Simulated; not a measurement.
Base system: Al₂O₃ in the corundum structure (space group R-3c, No. 167; a = 4.773 Å, c = 13.013 Å (hexagonal axes)).

Structures relaxed with the program, PBEsol, PAW, cutoff 420 eV, without spin-orbit coupling, earlier PAW set.

Base:

Simulated powder pattern, Cu Kα1, λ = 1.54056 Å (kinematic, ideal powder, no thermal factors, no anomalous dispersion; the 10 strongest lines at most, above 2 %, up to 2θ = 90°):

```tsv
2θ (°)	I/Imax (%)	hkl
25.51	60	(012)
35.07	92	(104)
37.66	43	(110)
43.23	98	(113)
52.40	49	(024)
57.36	100	(116)
66.31	40	(214)
67.98	62	(300)
76.71	18	(1 0 10)
77.05	9.9	(119)
```

It is then changed as follows: Cl takes the place of O on all its sites, then cell and atoms are relaxed.

How do the reflections move or split?


Simulated powder pattern, Cu Kα1, λ = 1.54056 Å (kinematic, ideal powder, no thermal factors, no anomalous dispersion; the 10 strongest lines at most, above 2 %, up to 2θ = 90°):

```
2θ (°)  d (Å)  I/Imax (%)       hkl
------  -----  ----------  --------
21.01   4.226          47     (006)
21.92   4.051          50     (104)
31.23   2.861         100     (113)
36.37   2.468          38     (116)
43.77   2.067          34     (119)
52.05   1.756          30     (300)
52.71   1.735          21  (1 1 12)
56.73   1.621          12     (036)
61.96   1.496          10     (223)
89.03   1.099          12  (3 0 18)
```

The indices refer to each structure's own conventional cell; one index is shown for lines that coincide.

Whether these cells are dynamically stable was not tested. As relaxed here, Al2Cl3 is a hypothetical phase, not in the database extracts checked. The final runs are not spin-polarised. Al2Cl3 changed shape or symmetry markedly on relaxing and may have left the parent's structure type.
